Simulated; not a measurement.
Electronic density of states of amorphous silicon nitride (Si45N60), density 3.01 g/cm³, on a 2×2×2 Γ-centred mesh with a Gaussian width of 0.1 eV; energies count from the Fermi level, whose place inside the gap is arbitrary. Cell and mesh are small, so fine structure isn't converged. Level of theory: PBE, scalar-relativistic without spin-orbit coupling (plane waves to 420 eV, PAW). Sampling: a 2×2×2 Γ-centred mesh; Fermi-Dirac width 0.02 eV; no spin polarisation. At PBE the levels at both edges of the gap are localised (band-tail or defect states), and the nearest spread-out levels lie 3.2 eV apart at the zone centre.

Preparation: random packing, a CHGNet melt and quench, and a DFT relaxation. N atoms were pushed apart under 1.9 Å during the dynamics, to hinder bonds among them. The hot cell started wider than the set density and was brought back towards it in steps. It is the lowest in DFT energy of 2 quenches. It is a model cell: composition and starting density were chosen by hand, and all elements were melted together. No dispersion term was used. Its density started from a set value of 3.05 and ended at 3.01 g/cm³. The simulated quench (nominally 300 K/ps over its main leg) is rapid and tends to freeze in more defects than a deposited or slowly cooled glass has. A cell of this size samples the disorder only roughly. Volume and shape were free in the relaxation.

(E - EF (eV), states/(eV atom)): (-12.00, 0.00); (-11.90, 0.00); (-11.80, 0.00); (-11.70, 0.00); (-11.60, 0.00); (-11.50, 0.02); (-11.40, 0.09); (-11.30, 0.09); (-11.20, 0.09); (-11.10, 0.11); (-11.00, 0.13); (-10.90, 0.15); (-10.80, 0.19); (-10.70, 0.22); (-10.60, 0.26); (-10.50, 0.26); (-10.40, 0.24); (-10.30, 0.23); (-10.20, 0.23); (-10.10, 0.28); (-10.00, 0.31); (-9.90, 0.27); (-9.80, 0.25); (-9.70, 0.25); (-9.60, 0.24); (-9.50, 0.26); (-9.40, 0.27); (-9.30, 0.27); (-9.20, 0.25); (-9.10, 0.23); (-9.00, 0.23); (-8.90, 0.23); (-8.80, 0.20); (-8.70, 0.20); (-8.60, 0.26); (-8.50, 0.31); (-8.40, 0.28); (-8.30, 0.29); (-8.20, 0.32); (-8.10, 0.33); (-8.00, 0.33); (-7.90, 0.34); (-7.80, 0.35); (-7.70, 0.33); (-7.60, 0.35); (-7.50, 0.37); (-7.40, 0.37); (-7.30, 0.37); (-7.20, 0.38); (-7.10, 0.38); (-7.00, 0.41); (-6.90, 0.41); (-6.80, 0.41); (-6.70, 0.40); (-6.60, 0.41); (-6.50, 0.43); (-6.40, 0.46); (-6.30, 0.47); (-6.20, 0.47); (-6.10, 0.47); (-6.00, 0.44); (-5.90, 0.41); (-5.80, 0.44); (-5.70, 0.46); (-5.60, 0.51); (-5.50, 0.54); (-5.40, 0.49); (-5.30, 0.49); (-5.20, 0.54); (-5.10, 0.52); (-5.00, 0.47); (-4.90, 0.42); (-4.80, 0.41); (-4.70, 0.40); (-4.60, 0.37); (-4.50, 0.35); (-4.40, 0.35); (-4.30, 0.36); (-4.20, 0.36); (-4.10, 0.40); (-4.00, 0.42); (-3.90, 0.41); (-3.80, 0.40); (-3.70, 0.37); (-3.60, 0.38); (-3.50, 0.42); (-3.40, 0.44); (-3.30, 0.47); (-3.20, 0.43); (-3.10, 0.41); (-3.00, 0.40); (-2.90, 0.41); (-2.80, 0.40); (-2.70, 0.39); (-2.60, 0.42); (-2.50, 0.43); (-2.40, 0.35); (-2.30, 0.27); (-2.20, 0.27); (-2.10, 0.33); (-2.00, 0.36); (-1.90, 0.25); (-1.80, 0.16); (-1.70, 0.17); (-1.60, 0.23); (-1.50, 0.26); (-1.40, 0.15); (-1.30, 0.09); (-1.20, 0.12); (-1.10, 0.12); (-1.00, 0.07); (-0.90, 0.01); (-0.80, 0.00); (-0.70, 0.00); (-0.60, 0.00); (-0.50, 0.00); (-0.40, 0.00); (-0.30, 0.00); (-0.20, 0.00); (-0.10, 0.00); (0.00, 0.00); (0.10, 0.00); (0.20, 0.00); (0.30, 0.00); (0.40, 0.00); (0.50, 0.00); (0.60, 0.00); (0.70, 0.00); (0.80, 0.00); (0.90, 0.01); (1.00, 0.06); (1.10, 0.09); (1.20, 0.03); (1.30, 0.01); (1.40, 0.01); (1.50, 0.02); (1.60, 0.06); (1.70, 0.08); (1.80, 0.04); (1.90, 0.06); (2.00, 0.12); (2.10, 0.16); (2.20, 0.19); (2.30, 0.18); (2.40, 0.17); (2.50, 0.24); (2.60, 0.28); (2.70, 0.28); (2.80, 0.26); (2.90, 0.25); (3.00, 0.29); (3.10, 0.34); (3.20, 0.33); (3.30, 0.30); (3.40, 0.34); (3.50, 0.36); (3.60, 0.35); (3.70, 0.34); (3.80, 0.37); (3.90, 0.38); (4.00, 0.38)

The gap between localised states on this mesh is 2.07 eV; the broadening fills part of it in the curve.
